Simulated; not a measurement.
```
CELL_PARAMETERS angstrom
      3.21844     0.00000    -0.02591
      1.60922     2.78728    -0.01289
      0.26781    -0.00054    30.62370
ATOMIC_POSITIONS crystal
  Ga 0.66548 0.70836 0.01043
  Ga 0.33200 0.37473 0.09610
  N  0.66578 0.70848 0.07522
  N  0.33252 0.37515 0.16082
  Ga 0.66564 0.70833 0.18163
  Ga 0.33243 0.37505 0.26717
  N  0.66587 0.70849 0.24634
  N  0.33240 0.37500 0.33187
  Ga 0.66584 0.70847 0.35269
  Ga 0.33231 0.37498 0.43831
  N  0.66554 0.70809 0.41738
  N  0.33205 0.37468 0.50311
  Al 0.66557 0.70844 0.52148
  Al 0.99888 0.04171 0.60339
  N  0.66533 0.70798 0.58426
  N  0.99892 0.04159 0.66560
  Al 0.66564 0.70837 0.68426
  Al 0.99904 0.04181 0.76519
  N  0.66570 0.70840 0.74650
  N  0.99906 0.04177 0.82741
  Al 0.66567 0.70845 0.84611
  Al 0.99885 0.04164 0.92696
  N  0.66568 0.70840 0.90833
  N  0.99883 0.04162 0.98931
```

The first 12 atoms are the substrate (GaN-wz), the rest the film (AlN-wz).

Levels used, each named beside its values: PBE (plane waves to 420 eV, PAW); HSE06 (plane waves to 420 eV, PAW). Geometries and values that name no level are of the first. No spin–orbit coupling; PBE gaps are too small against experiment. Its k-point mesh 8×8×1, Fermi–Dirac width 0.05 eV. HSE06 ran on meshes of its own (7×7×4, 6×6×3); its edges and gaps are taken over the mesh and over extra points off it, mostly where PBE has its edges.

Task: Describe the bonding at the interfaces and give the band alignment.

Result: A periodic stack without vacuum, wurtzite AlN (0 0 1) on wurtzite GaN (0 0 1) (film strained to the substrate, faces as cut): substrate slab Ga6N6, film Al6N6, surface cells [[0, -1], [1, 0]] and [[0, 1], [-1, 0]], film strained by +2.8 and +2.8 %, faces Ga/N and Al/N as cut (like faces can put a slab off its formula).
| Quantity | Result |
|---|---|
| interface area | 9.0 Å² |
| period | 30.62 Å |
| gaps between the outermost planes at the two interfaces | 0.56 and 0.65 Å |
| Ga–N contacts across the interfaces within 1.22 times the sum of covalent radii | 3, mean 1.97 Å |
| Al–N contacts across the interfaces within 1.22 times the sum of covalent radii | 3, mean 1.94 Å |
| two interfaces | unlike, so that offsets are their mean |
| valence offset, film less substrate (PBE, at the middle of a substrate layer that carries a field) | -0.34 eV |
| conduction offset (PBE, at the middle of a substrate layer that carries a field) | +1.43 eV |
| valence offset, film less substrate (HSE06 edges on the PBE line-up, at the middle of a substrate layer that carries a field) | -0.43 eV |
| conduction offset (HSE06 edges on the PBE line-up, at the middle of a substrate layer that carries a field) | +1.43 eV |
| spin-polarised check at this geometry | falls back to no moment |
| slope of the mean potential energy in the substrate | -3.5 MV/cm × e |
